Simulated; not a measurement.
Start from TiC in the rock salt structure (space group Fm-3m, No. 225; a = 4.333 Å; relaxed with 0.1 eV smearing). Axes: x, y, z lie along the cube axes.

Method: PBE (PAW; 420 eV plane waves; scalar-relativistic without spin-orbit coupling).

Before the change:

The pressure is 0.0 GPa. The shortest interatomic distance is 216.7 pm.

One thing is altered: a pure shear with ε_xz = ε_zx = -0.0098, atoms relaxed at fixed cell.

Task: Predict the new energy relative to the base.

Result: The energy goes up by 2.1 meV/atom.

Task: Predict the new pressure.

Result: The pressure (mean of the normal stresses, compression positive) remains 0.0 GPa.

Task: Predict the new shortest interatomic distance.

Result: The shortest interatomic distance stays 216.7 pm.

The cells carry an imposed strain or load. No phonon test of stability was made. The base started in Pnma and relaxed to Fm-3m at this level. The final runs are not spin-polarised.
